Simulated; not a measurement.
```xyz
168
Lattice="7.5764 0.0001 -0.0270 3.7883 6.5612 0.0376 -0.4123 -0.3354 27.2491" Properties=species:S:1:pos:R:3 pbc="T T T"
C      7.5270     4.8521     1.4669
C      4.9879     4.8407     1.4575
C      6.2859     2.6636     1.4641
C     10.0432     4.8729     1.4685
C      3.7383     2.6650     1.4973
C      4.9967     0.4957     1.4232
C      8.8062     2.6601     1.4276
C      2.4624     0.4593     1.4597
C      7.5263     0.4787     1.4370
C      7.5468     1.9361     0.9665
C      5.0090     1.9739     0.9870
C     10.0430     6.3361     0.9924
C      2.4977     1.9149     0.9971
C      7.5198     6.3177     0.9992
C      8.7951     4.1285     0.9769
C      4.9834     6.2971     1.0089
C      6.2611     4.1219     0.9881
C      3.7025     4.1188     1.0087
C      3.7426     1.1896     3.5461
C      1.2208     1.1897     3.5483
C      6.2670     5.5601     3.5652
C      6.2720     1.1920     3.5301
C      3.7447     5.5654     3.5735
C      5.0113     3.3757     3.5591
C      8.7947     5.5716     3.5565
C      2.4839     3.3812     3.5682
C      7.5407     3.3768     3.5442
C      7.5329     4.8398     3.0637
C      5.0025     4.8312     3.0532
C      6.2780     2.6554     3.0414
C     10.0514     4.8464     3.0453
C      3.7442     2.6528     3.0576
C      5.0006     0.4740     3.0192
C      8.8048     2.6540     3.0230
C      2.4791     0.4569     3.0377
C      7.5320     0.4660     3.0120
C      3.7541     4.0911     5.6320
C      8.8053     4.0925     5.6139
C      2.4903     1.9041     5.6190
C      6.2799     4.0898     5.6230
C      7.5422     1.9034     5.5986
C      5.0155     6.2773     5.6417
C      5.0158     1.9033     5.6097
C     10.0669     6.2787     5.6238
C      7.5401     6.2778     5.6350
C      3.7502     1.1777     5.0961
C      1.2267     1.1789     5.1019
C      6.2758     5.5496     5.1213
C      6.2762     1.1790     5.0839
C      3.7516     5.5522     5.1273
C      5.0157     3.3653     5.1088
C      8.8004     5.5558     5.1124
C      2.4888     3.3673     5.1180
C      7.5432     3.3663     5.1001
C      7.5487     0.4295     7.6505
C      5.0228     0.4301     7.6593
C     10.0749     4.8044     7.6773
C      2.4976     0.4289     7.6685
C      7.5499     4.8041     7.6854
C      8.8121     2.6169     7.6638
C      5.0240     4.8035     7.6952
C      6.2865     2.6167     7.6731
C      3.7607     2.6167     7.6829
C      3.7594     4.0789     7.1803
C      8.8105     4.0795     7.1623
C      2.4960     1.8915     7.1669
C      6.2853     4.0783     7.1715
C      7.5474     1.8916     7.1479
C      5.0215     6.2652     7.1911
C      5.0216     1.8917     7.1577
C     10.0724     6.2661     7.1732
C      7.5464     6.2655     7.1830
C      7.5579     3.3307     9.7347
C      5.0319     3.3294     9.7469
C      6.2924     1.1431     9.7219
C      2.5051     3.3294     9.7559
C      3.7649     1.1421     9.7307
C      8.8206     5.5201     9.7471
C      1.2429     1.1410     9.7398
C      6.2959     5.5139     9.7560
C      3.7684     5.5173     9.7682
C      7.5540     0.4173     9.1988
C      5.0282     0.4186     9.2077
C     10.0808     4.7923     9.2267
C      2.5029     0.4159     9.2169
C      7.5563     4.7919     9.2334
C      8.8178     2.6043     9.2118
C      5.0295     4.7909     9.2447
C      6.2923     2.6051     9.2211
C      3.7659     2.6050     9.2322
C      7.5634     6.2298    11.8048
C      5.0449     6.2233    11.8231
C      6.3075     4.0344    11.8115
C     10.0938     6.2385    11.8153
C      3.7761     4.0424    11.8188
C      5.0301     1.8530    11.7894
C      8.8290     4.0515    11.7930
C      2.5033     1.8544    11.8077
C      7.5640     1.8556    11.7731
C      7.5655     3.3188    11.2847
C      5.0361     3.3164    11.3007
C      6.2968     1.1327    11.2717
C      2.5110     3.3186    11.3095
C      3.7674     1.1316    11.2866
C      8.8294     5.5096    11.3033
C      1.2479     1.1271    11.2896
C      6.3017     5.4980    11.3119
C      3.7753     5.5042    11.3219
C      3.7613     2.5724    13.8643
C      8.8105     2.5936    13.8334
C      2.5131     0.3800    13.8537
C      6.2991     2.5345    13.8438
C      7.6057     0.3897    13.8222
C      5.0535     4.7336    13.8759
C      5.0469     0.3864    13.8429
C     10.1130     4.7726    13.8593
C      7.5766     4.7518    13.8694
C      7.5694     6.2175    13.4016
C      5.0532     6.1968    13.3998
C      6.3114     4.0127    13.4074
C     10.1085     6.2290    13.4111
C      3.7819     4.0298    13.3938
C      5.0221     1.8448    13.3668
C      8.8459     4.0491    13.3709
C      2.5020     1.8484    13.4030
C      7.5698     1.8435    13.3335
Ru    10.2721     5.1147    15.9623
Ru     7.5951     6.2016    15.6973
Ru     0.8812     0.5006    15.8466
Ru     6.0181     1.7266    15.8404
Ru     3.3958     2.4888    15.9651
Ru     8.2980     3.2257    15.8406
Ru     5.3214     4.4084    15.9673
Ru     4.3451     5.5857    17.9786
Ru     5.3994    -0.0705    17.8748
Ru     2.7475     0.8272    17.8912
Ru     7.5971     1.8004    17.8657
Ru     4.9349     2.7315    17.9545
Ru     2.1591     3.6432    17.9736
Ru     7.0820     4.6445    17.9092
Ru    10.3106     5.2301    19.9965
Ru     7.6048     6.1537    19.9874
Ru     1.1125     0.5500    19.9935
Ru     5.9937     1.4647    19.9824
Ru     3.2792     2.3983    19.9929
Ru     8.1370     3.3441    19.9861
Ru     5.4640     4.2816    20.0004
Ru     4.3740     5.5062    22.1208
Ru     5.4324    -0.1065    22.0793
Ru     2.7595     0.8311    22.0935
Ru     7.6172     1.7769    22.0869
Ru     4.9029     2.7103    22.0973
Ru     2.2075     3.6251    22.1132
Ru     7.0800     4.5824    22.1300
Ru    10.3393     5.1505    24.1386
Ru     7.6029     6.0921    24.2081
Ru     1.1607     0.5318    24.1328
Ru     5.9616     1.4434    24.1253
Ru     3.2994     2.3748    24.2139
Ru     8.1491     3.3477    24.1887
Ru     5.4971     4.2458    24.2050
Ru     4.4123     5.6213    26.1548
Ru     5.5750    -0.2338    26.1125
Ru     2.5984     0.9493    26.2384
Ru     7.5005     1.6854    26.1150
Ru     4.8782     2.4482    26.2397
Ru     2.4391     3.6741    26.2602
Ru     7.0882     4.5348    26.4199
```

The first 126 atoms are the substrate (C-dia), the rest the film (Ru).

These are PBE (plane waves to 420 eV, PAW) values and carry that method's errors. No spin–orbit coupling; the runs are not spin-polarised; PBE gaps are too small against experiment. Its k-point mesh 4×4×1, Fermi–Dirac width 0.05 eV.

Question: Describe the bonding at the interfaces and give the barriers.

Answer: A periodic stack without vacuum, hcp Ru (0 0 1) on diamond (1 1 1) (film strained to the substrate, started from cuts of the bulks and a machine-learned relaxation): substrate slab C126, film Ru42, surface cells [[-3, 3], [-3, 0]] and [[1, -2], [3, 1]], film strained by +5.2 and +5.2 %, outermost planes C/C and Ru/Ru as cut, which need not be the usual terminations.
```
Property                                                                                  Result
-------------------------------------------------------------------------------  ---------------
interface area                                                                           49.7 Å²
period                                                                                   27.25 Å
heights between the nearest atoms of the two slabs at the two interfaces         1.82 and 1.82 Å
C–Ru contacts across the interfaces within 1.22 times the sum of covalent radii  32, mean 2.37 Å
hole barrier (PBE)                                                                       0.49 eV
electron barrier (PBE)                                                                   3.64 eV
```
